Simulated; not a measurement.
The reference is GaSb in the zinc blende structure (space group F-43m, No. 216; a = 6.214 Å).

The other end (x = 1) is ZnSb in the zinc blende structure (space group F-43m, No. 216; a hypothetical phase, not in the database extracts checked): 28.65 Å³/atom, gap zero; this end may not be an ambient phase.

Computed with an electronic-structure code, PBE, PAW, cutoff 420 eV, no SOC.

Zn replaces a fraction x of Ga; each row is one arrangement (x, atoms in the cell, starting space group or random), fully relaxed.

One change was made to it. Results:

| quantity | base | after |
|---|---|---|
| mixing energy (to 0.01 eV only: unlike meshes or grids) (against an end that may be hypothetical) | – | -0.01 eV/atom |
| volume per atom | 29.99 Å³ | 29.64 Å³ |

### Question
Name the change that was made.
A) x(Zn) = 0.5, 8 atoms, P-4m2
B) x(Zn) = 0.5, 4 atoms, R3m
C) x(Zn) = 0.5, 4 atoms, P-4m2
D) x(Zn) = 0.25, 8 atoms, P-4m2

### Answer
D, x(Zn) = 0.25, 8 atoms, P-4m2. For comparison, the volume per atom in the other runs: x(Zn) = 0.5, 4 atoms, R3m gives 29.26 Å³; x(Zn) = 0.5, 8 atoms, P-4m2 gives 29.27 Å³; x(Zn) = 0.5, 4 atoms, P-4m2 gives 29.25 Å³.

These are small ordered cells, not random alloys; other orderings at the same x differ. Spin-orbit coupling, missing from the scalar runs, can matter with Sb. No phonon test of stability was made. The final runs are not spin-polarised. An odd electron count without spin: ZnGa3Sb4, ZnSb and ZnGaSb2. The zero or small gap of GaSb can change with the level of theory.
